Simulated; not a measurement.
Base system: CdGa₂Se₄ (space group I-4, No. 82; a = 5.726 Å, c = 10.781 Å).

All numbers come from PBEsol, PAW, 420 eV (spin-orbit coupling left out).

For the base:

```
Quantity   Result
--------  -------
Band gap  1.37 eV
```

Now apply this change: every lattice vector is shortened by 2.25 %; the atoms relax in the strained cell.

How does this affect the band gap?

The band gap goes up by 0.06 eV, from 1.37 eV to 1.43 eV.

No phonon test of stability was made.
